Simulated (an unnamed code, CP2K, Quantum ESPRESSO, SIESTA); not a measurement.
# Code comparison for LaCuSeO (P1, 8 atoms in the cell)

Self-consistent single point, at a second geometry (atoms moved at random). First geometry:

```
CELL_PARAMETERS angstrom
      4.06951     0.00000     0.00000
      0.00000     4.06951     0.00000
      0.00000     0.00000     8.82454
ATOMIC_POSITIONS crystal
  La 0.00000 0.50000 0.85998
  La 0.50000 0.00000 0.14002
  Cu 0.50000 0.50000 0.50000
  Cu 0.00000 0.00000 0.50000
  Se 0.00000 0.50000 0.33079
  Se 0.50000 0.00000 0.66921
  O  0.50000 0.50000 0.00000
  O  0.00000 0.00000 0.00000
```

Second geometry:
```xyz
8
Lattice="4.0695 0.0000 0.0000 0.0000 4.0695 0.0000 0.0000 0.0000 8.8245" Properties=species:S:1:pos:R:3 pbc="T T T"
La    -0.0036     1.9945     7.6019
La     2.0621     0.0313     1.2418
Cu     2.0653     2.0091     4.4613
Cu     0.0176    -0.0315     4.4446
Se    -0.0275     2.0381     2.9281
Se     1.9798    -0.0111     5.8575
O      2.0519     2.0764    -0.0505
O     -0.0066     0.0323    -0.0110
```

Shared settings, as the unnamed code writes them: kpoints.mp_grid.grid = 5 5 3; scf.occupations.method = fixed. Potentials and cutoffs stand in the table.

```tsv
code	model	ΔF from the first geometry (meV/atom)	pressure (GPa)	largest force (eV/Å)	gap on the mesh (eV)	cutoff
CP2K	PBEsol, GPW, DZVP-MOLOPT-SR-GTH basis, GTH-PBE potentials (GTH_POTENTIALS)	7.8	-1.30	–	1.399	grid 600 Ry
unnamed code	PBEsol, default PAW files made with PBE	5.2	-3.72	0.465	1.439	default
SIESTA	GGA PBEsol, numerical atomic orbitals TZP, PseudoDojo PBEsol standard norm-conserving potentials (rewritten from UPF to PSML)	11.8	1.01	1.168	1.447	grid 300 Ry
Quantum ESPRESSO	PBEsol, GBRV 1.5 ultrasoft (PBESOL) pseudopotentials	5.5	-3.54	0.498	1.425	50 Ry
```

Size of the force on each atom (eV/Å): Sizes of forces hide their directions.

```
code                La1    La2    Cu3    Cu4    Se5    Se6     O7     O8
----------------  -----  -----  -----  -----  -----  -----  -----  -----
unnamed           0.465  0.335  0.116  0.208  0.067  0.240  0.452  0.315
SIESTA            1.168  0.413  0.182  0.300  0.389  0.719  0.574  0.546
Quantum ESPRESSO  0.498  0.306  0.118  0.211  0.065  0.256  0.459  0.328
```

A dash marks a value that a program does not give, or that is left out as unsure.

Gaps are read on the mesh.

The spread over the programs that give each value: ΔF from the first geometry within 6.6 meV/atom; pressure within 4.73 GPa; largest force within 0.703 eV/Å; gap on the mesh within 0.048 eV.

CP2K and SIESTA use small atom-centred bases, whose incompleteness enters pressures, forces and empty levels differently from a plane-wave cutoff. The unnamed code's pressure is given at a fixed set of plane waves, as the other plane-wave codes print theirs; with its correction for the finite basis it is -3.53 GPa. In the pressure, CP2K (by 2.34) and SIESTA (by 4.65) lie more than 1 GPa from the median of the plane-wave programs. In the force vectors, SIESTA (by 0.786) lies more than 0.08 eV/Å from the median of the plane-wave programs.

The starting cell comes from a database of computed structures (which also holds hypothetical and non-ambient phases and stackings), without a prior relaxation at this level. For this run, on top of that: atoms moved at random.

Keys are those of the unnamed code.
